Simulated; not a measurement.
The parent structure is La2O3 (space group P-3m1, No. 164).

La$_{2}$O$_{3}$ has the trigonal space group P-3m1 (No. 164), Pearson symbol hP5. Cell: a = b = 3.9404 Å, c = 6.1883 Å, α = β = 90.00°, γ = 120.00°. La on 2d is surrounded by 4 O at 2.370–2.462 Å and 3 O at 2.742 Å. O1 on 1a is surrounded by 6 La at 2.742 Å (octahedral). O2 on 2d is surrounded by 4 La at 2.370–2.462 Å (tetrahedral). (Neighbours: up to the widest gap in distance over summed covalent radii, below 1.35, at either atom; cation-cation and far metal-metal contacts left out.)

Computed with plane-wave PAW DFT at the PBE level (unnamed code 420 eV), scalar-relativistic without spin-orbit coupling, earlier PAW set.

Base values:

- Gap between the host's bands = 3.83 eV
- Gap character = indirect, L → M

Modification: hole doping at 7.0×10^21 cm⁻³ (0.582 per cell), with a uniform compensating background, atoms relaxed at fixed cell, and a 300 K Fermi–Dirac width. The run is not spin-polarised, so a magnetic state of the holes was not tried.

Task: What happens to the Fermi level from band edge, gap between the host's bands and gap character?

Result: The Fermi level relative to the doped band's edge (positive inside the band; to 0.05 eV) comes out as +0.10 eV; the gap between the host's bands increases by 0.331 eV to 4.17 eV; the gap character changes from indirect, L → M to indirect, H–A (21 % along) → M.

Charged cell with a jellium background: band edges are those of the host's band count, energies are not comparable with the neutral cell, and many-body gap narrowing is missing. Whether these cells are dynamically stable was not tested.
